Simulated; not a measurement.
## (GaAs)4/(ZnSe)4 wurtzite (10-10) superlattice on GaAs (GaAs and ZnSe held in this type, which need not be the stable form)

A (10-10) superlattice of 4 layers of GaAs and 4 of ZnSe (both in the wurtzite type), in-plane lattice that of GaAs; the cell holds Ga8As8Zn8Se8 (GaAs and ZnSe held in this type, which need not be the stable form). Offsets are the edge of ZnSe less that of GaAs.

Methods: PBE (plane waves to 420 eV, PAW); HSE06 (plane waves to 420 eV, PAW); HSE06 with spin-orbit coupling (plane waves to 420 eV, PAW). Geometries and values that name no level are of the first. Values not marked SOC have no spin–orbit coupling; PBE gaps are too small against experiment. Its k-point mesh 8×5×1, Fermi–Dirac width 0.01 eV. HSE06 ran on meshes of its own (4×3×1, 5×3×3); its edges and gaps are taken over the mesh and over extra points off it, mostly where PBE has its edges.

period: 28.06 Å
in-plane lattice vector: 4.050 Å
strain of bulk ZnSe held on this lattice, in plane and along the normal: +0.06 and +0.41 %, then -0.17 %
PBE gap of the superlattice over the mesh and listed points off it: 0.35 eV
HSE06 gap of the superlattice over the mesh and listed points off it: 1.21 eV
HSE06+SOC gap of the superlattice over the mesh and listed points off it: 1.15 eV
valence offset, ZnSe less GaAs (PBE): -0.78 eV
valence offset, ZnSe less GaAs (HSE06 edges on the PBE line-up): -1.02 eV

```yaml
crystal:
  lattice:
    - [4.05029, 0.00000, 0.00000]
    - [0.00000, 6.67414, 0.00000]
    - [0.00000, 0.00000, 28.05852]
  atoms:
    - { symbol: Ga, position: [0.00000, 0.00353, 0.00223] }
    - { symbol: As, position: [0.00000, 0.37329, 0.99989] }
    - { symbol: Ga, position: [0.50000, 0.48902, 0.04239] }
    - { symbol: As, position: [0.50000, 0.86494, 0.04119] }
    - { symbol: Ga, position: [0.50000, 0.99368, 0.12466] }
    - { symbol: As, position: [0.50000, 0.36753, 0.12593] }
    - { symbol: Ga, position: [0.00000, 0.49296, 0.16744] }
    - { symbol: As, position: [0.00000, 0.86714, 0.16622] }
    - { symbol: Ga, position: [0.00000, 0.99296, 0.24956] }
    - { symbol: As, position: [0.00000, 0.36714, 0.25078] }
    - { symbol: Ga, position: [0.50000, 0.49368, 0.29234] }
    - { symbol: As, position: [0.50000, 0.86753, 0.29106] }
    - { symbol: Ga, position: [0.50000, 0.98902, 0.37461] }
    - { symbol: As, position: [0.50000, 0.36494, 0.37580] }
    - { symbol: Ga, position: [0.00000, 0.50353, 0.41477] }
    - { symbol: As, position: [0.00000, 0.87329, 0.41711] }
    - { symbol: Zn, position: [0.00000, 0.99926, 0.49899] }
    - { symbol: Se, position: [0.00000, 0.37913, 0.49986] }
    - { symbol: Zn, position: [0.50000, 0.51207, 0.54151] }
    - { symbol: Se, position: [0.50000, 0.88355, 0.54284] }
    - { symbol: Zn, position: [0.50000, 0.00823, 0.62590] }
    - { symbol: Se, position: [0.50000, 0.38227, 0.62453] }
    - { symbol: Zn, position: [0.00000, 0.50893, 0.66625] }
    - { symbol: Se, position: [0.00000, 0.88246, 0.66752] }
    - { symbol: Zn, position: [0.00000, 0.00893, 0.75075] }
    - { symbol: Se, position: [0.00000, 0.38246, 0.74947] }
    - { symbol: Zn, position: [0.50000, 0.50823, 0.79110] }
    - { symbol: Se, position: [0.50000, 0.88227, 0.79247] }
    - { symbol: Zn, position: [0.50000, 0.01207, 0.87549] }
    - { symbol: Se, position: [0.50000, 0.38355, 0.87416] }
    - { symbol: Zn, position: [0.00000, 0.49926, 0.91800] }
    - { symbol: Se, position: [0.00000, 0.87913, 0.91713] }
```
